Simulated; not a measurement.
The reference is Ca in the fcc (Cu type) structure (space group Fm-3m, No. 225; relaxed with 0.1 eV smearing).

```xyz
1
Lattice="0.0000 2.7842 2.7842 2.7842 0.0000 2.7842 2.7842 2.7842 0.0000" Properties=species:S:1:pos:R:3 pbc="T T T"
Ca     0.0000     0.0000     0.0000
```

Cartesian axes are those of the cell as printed.

Level of theory: plane-wave PAW DFT at the r2SCAN level (unnamed code 500 eV), no spin-orbit coupling.

The change: the cell is compressed by 3.55 % along z with no lateral relaxation; the atoms relax in the strained cell.

Q: Predict the stress tensor and what it implies for the stiffness.

A: Stress of the strained cell less that of the base (GPa, compression positive):
```
    0.6     0.0     0.0
    0.0     0.6     0.0
    0.0     0.0     0.8
```

Then −Δσ_ii/ε with ε = -0.0355 gives secant stiffness values (nonlinear terms included at this strain): C33 ≈ 23 GPa, C13 ≈ 17 GPa and C23 ≈ 17 GPa.

Whether these cells are dynamically stable was not tested.
